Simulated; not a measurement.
Consider SiC in the wurtzite structure (space group P6_3mc, No. 186; a = 3.0920 Å, c = 5.0743 Å). Axes: x lies along a and z along c of the hexagonal cell.

Computed with PBE (plane waves to 420 eV, PAW, no spin-orbit coupling).

For the base:

The valence-band top at Γ is 0.00, 0.00, -0.11 eV, the band gap is 2.31 eV and the shortest interatomic distance is 1.893 Å.

Now apply this change: a pure shear with ε_xz = ε_zx = 0.0033; the atoms relax in the strained cell.

### Question
What happens to the valence-band top at Γ?

### Answer
The valence-band top at Γ (three highest levels, from the VBM) becomes 0.00, -0.01, -0.12 eV (base: 0.00, 0.00, -0.11 eV).

### Question
How does this affect the stress?

### Answer
The stress (xx, yy, zz, yz, xz, xy; compression positive) comes out as (-0.01, 0.00, 0.01, 0.00, -1.00, 0.00) GPa.

### Question
How does this affect the band gap?

### Answer
The band gap is nearly the same (2.31 eV against 2.30 eV).

### Question
Estimate the effect on the shortest interatomic distance.

### Answer
The shortest interatomic distance hardly moves (1.893 Å against 1.891 Å).

No phonon test of stability was made.

The program is a code for electronic structure.
